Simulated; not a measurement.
Input and output of a self-consistent single point for CsLuS2 (P6_3/mmc, 8 atoms in the cell) (unnamed code)

Method of the run: LDA (PW92), PAW files made with PBE (plane waves; the unnamed code).

Input:

Unnamed-code input:
```yaml
# CsLuS2
crystal:
  lattice:
    - [3.989210, 0.000000, 0.000000]
    - [-1.994605, 3.454757, 0.000000]
    - [0.000000, 0.000000, 16.056580]
  atoms:
    - { symbol: Cs, position: [0.333333, 0.666667, 0.250000] }
    - { symbol: Cs, position: [0.666667, 0.333333, 0.750000] }
    - { symbol: Lu, position: [0.000000, 0.000000, 0.500000] }
    - { symbol: Lu, position: [0.000000, 0.000000, 0.000000] }
    - { symbol: S, position: [0.333333, 0.666667, 0.910880] }
    - { symbol: S, position: [0.666667, 0.333333, 0.089120] }
    - { symbol: S, position: [0.666667, 0.333333, 0.410880] }
    - { symbol: S, position: [0.333333, 0.666667, 0.589120] }
kpoints:
  mp_grid:
    grid: [5, 5, 1]
hamiltonian:
  xc: lda
  pseudopotentials:
    paw: { folder: ./paw }
    kind: paw
scf:
  occupations:
    method: fixed
output:
  forces: true
  eigenvalues: true
  stress: true
```

Output (repeated stretches shortened):

```
WARN the atoms were moved onto the symmetric positions of the space group found under crystal.symmetry.tolerance 1.0e-5 (fractional …
WARN basis.ecutwfc = 420 eV, the default
WARN dft: RAYON_NUM_THREADS=1 ignored (pool sized by the plan → 1); use --threads N
Pseudopotentials: kind: paw
Pseudopotential: Cs, paw, valence charge 9
Pseudopotential: Lu, paw, valence charge 25
Pseudopotential: S, paw, valence charge 6
Crystal: 8 atoms, lattice volume = 221.288 Å³
Basis set: ecut = 420 eV, 4349 PW (Γ)
Bands: 56, of which v1, the nominal top of the filled ones, is band 46 counted from 1 (45 counted from 0)
Symmetry: 24 space group operations
Space group: P63/mmc (ITA 194), of the structure as read, at distance tolerance 6.0e-5 Å
k-points: 5 of 25
PAW frozen core: Cs, regenerated for the run's functional, and the local potential with it
PAW frozen core: Lu, regenerated for the run's functional, and the local potential with it
PAW frozen core: S, regenerated for the run's functional, and the local potential with it
Initial density: superposition of atomic densities (chi_scale 0.1, normalization cell, long waves kept (reshape's long-wave potential 0.13 eV rms))
Initial wavefunctions: pseudopotential atomic-orbital guess
Eigensolver: davidson
Functional: x = slater, c = lda
SCF iter   1: F=—  HF=-43490.758274 eV  |F-HF|=—  |Δ(HF+E_count)|=         —  Δρ=3.07e-2  dr2=2.22e0  ethr=3.10e-3  ⟨swp⟩=6.8  Hψ=1050  notcnv=0  defer=33
all-band conjugate gradients solve this SCF's bands
preconditioner: auto → Resta (q_TF=auto, 2.357 Å⁻¹)
SCF iter   2: F=—  HF=-43490.234470 eV  |F-HF|=—  |Δ(HF+E_count)|=   5.24e-1  Δρ=1.36e-2  dr2=5.80e-1  ethr=2.42e-3  ⟨swp⟩=4.2  Hψ=601  notcnv=0  defer=38
SCF iter   3: F=—  HF=-43490.097184 eV  |F-HF|=—  |Δ(HF+E_count)|=   1.37e-1  Δρ=8.40e-3  dr2=2.00e-1  ethr=6.31e-4  ⟨swp⟩=4.2  Hψ=545  notcnv=0  defer=37
SCF iter   4: F=—  HF=-43490.009440 eV  |F-HF|=—  |Δ(HF+E_count)|=   8.77e-2  Δρ=3.15e-3  dr2=2.57e-2  ethr=2.18e-4  ⟨swp⟩=4.0  Hψ=619  notcnv=0  defer=40
SCF iter   5: F=—  HF=-43490.008392 eV  |F-HF|=—  |Δ(HF+E_count)|=   1.05e-3  Δρ=8.36e-4  dr2=2.08e-3  ethr=2.80e-5  ⟨swp⟩=4.4  Hψ=531  notcnv=0  defer=40
SCF iter   6: F=—  HF=-43490.008301 eV  |F-HF|=—  |Δ(HF+E_count)|=   9.17e-5  Δρ=2.78e-4  dr2=2.18e-4  ethr=2.26e-6  ⟨swp⟩=3.0  Hψ=487  notcnv=0  defer=40
SCF iter   7: F=—  HF=-43490.008391 eV  |F-HF|=—  |Δ(HF+E_count)|=   9.00e-5  Δρ=9.61e-5  dr2=2.28e-5  ethr=2.37e-7  ⟨swp⟩=2.8  Hψ=498  notcnv=0  defer=40
SCF iter   8: F=—  HF=-43490.008558 eV  |F-HF|=—  |Δ(HF+E_count)|=   1.67e-4  Δρ=2.62e-5  dr2=1.44e-6  ethr=2.48e-8  ⟨swp⟩=2.4  Hψ=511  notcnv=0  defer=40
SCF iter   9: F=—  HF=-43490.008558 eV  |F-HF|=—  |Δ(HF+E_count)|=   1.76e-7  Δρ=7.49e-6  dr2=1.57e-7  ethr=1.57e-9  ⟨swp⟩=2.0  Hψ=496  notcnv=0  defer=40
SCF iter  10: F=-43490.008558 eV  HF=-43490.008558 eV  |F-HF|=2.55e-9  |Δ(HF+E_count)|=   2.34e-8  Δρ=1.82e-6  dr2=1.01e-8  ethr=1.09e-10  ⟨swp⟩=20.6  Hψ=2426  notcnv=0
SCF 1 converged in 10 iterations: F = -43490.008558 eV  dr2 = 1.01e-8
SCF converged after 10 iterations
Free energy (F): -43490.008558 eV
Harris-Foulkes:  -43490.008558 eV  (|F-HF|=2.55e-9)
Internal energy: -43490.008558 eV  (E = F + TS)
E sigma→0 (E₀):  -43490.008558 eV
Fermi energy:    7.327981 eV
--- Per-component energies (eV) ---
  E_band       = -267.192325
  E_kinetic    = 1552.449808
  E_local      = -20084.133174  (includes V_loc(G=0)·N_el)
  E_nonlocal   = 1573.274997
  E_hartree    = 8662.681801
  E_xc         = -1125.593790
  E_vxc        = -1117.815719  (∫ρ·V_xc dr)
  E_paw        = -26462.423235  (= ΣΔE_a)
  E_vpaw       = 483.668885  (= ΣTr[D̂ρ^β])
  E_aug_tail   = -0.000047  (compensation charges beyond the density's cutoff)
  E_ewald      = -7612.055368
  E_core_change = 5.790450  (= ΣΔE_core)
  E_smearing   = -0.000000  (= −TS)
  E_closure    = -0.000000  (closes the sum)
  Σ components = -43490.008558   (vs F -43490.008558, Δ=0.00e0)
--- Forces (eV/Å), atoms counted from 1 ---
  atom   1  Cs    -0.00000000     0.00000000     0.00000000
  atom   2  Cs    -0.00000000    -0.00000000     0.00000000
  atom   3  Lu     0.00000000     0.00000000     0.00000000
  atom   4  Lu     0.00000000     0.00000000     0.00000000
  atom   5  S      0.00000000    -0.00000000     0.07744188
  atom   6  S     -0.00000000     0.00000000    -0.07744188
  atom   7  S     -0.00000000     0.00000000     0.07744188
  atom   8  S      0.00000000    -0.00000000    -0.07744188
  max |Σ_I F_I| component: 9.25e-18 eV/Å
--- Stress (GPa, compression-positive) ---
       -3.218154       0.000000       0.000000
        0.000000      -3.218154       0.000000
        0.000000       0.000000      -3.826956
  P = ⅓ Tr σ = -3.4211 GPa (-34.211 kbar)
  The stress holds the Pulay correction. Without it, at fixed plane waves, as pw.x and ABINIT print it: P = -3.4455 GPa
--- Band table (eV; the first three rows and the last of 5) ---
  k-point 0: bands = ["-47.6649", "-47.6649", "-18.3831", "-18.3830", "-18.2769", "-18.2769", "-18.2769", "-18.2769", "-14.0207", "-14.0202", "-4.4552", "-4.3068", "-3.6201", "-3.3697", "-0.6026", "-0.4013", "-0.0740", "-0.0740", "-0.0737", [...]
  k-point 1: bands = ["-47.6639", "-47.6639", "-18.3746", "-18.3746", "-18.3188", "-18.3188", "-18.2860", "-18.2860", "-13.9495", "-13.9492", "-4.1632", "-4.0595", "-3.5685", "-3.4276", "-0.6741", "-0.6442", "-0.5245", "-0.4435", "-0.2091", [...]
  k-point 2: bands = ["-47.6624", "-47.6624", "-18.3864", "-18.3864", "-18.3599", "-18.3599", "-18.3008", "-18.3008", "-13.8297", "-13.8296", "-3.6994", "-3.6557", "-3.4919", "-3.4419", "-1.4149", "-1.3966", "-0.5015", "-0.4686", "-0.4140", [...]
  k-point 4: bands = ["-47.6620", "-47.6620", "-18.3823", "-18.3823", "-18.3562", "-18.3562", "-18.3297", "-18.3297", "-13.7918", "-13.7918", "-3.5850", "-3.4921", "-3.4889", "-3.3909", "-1.3855", "-1.3821", "-0.8107", "-0.8026", "-0.4911", [...]
```

The run converged in 10 iterations.

The starting cell comes from a database of computed structures (which also holds hypothetical and non-ambient phases and stackings), without a prior relaxation at this level. Spin-orbit coupling is off. With a pressure of about -3 GPa the cell is away from its equilibrium volume at this level. The unnamed code's pressure includes its estimate of the finite-basis (Pulay) stress.
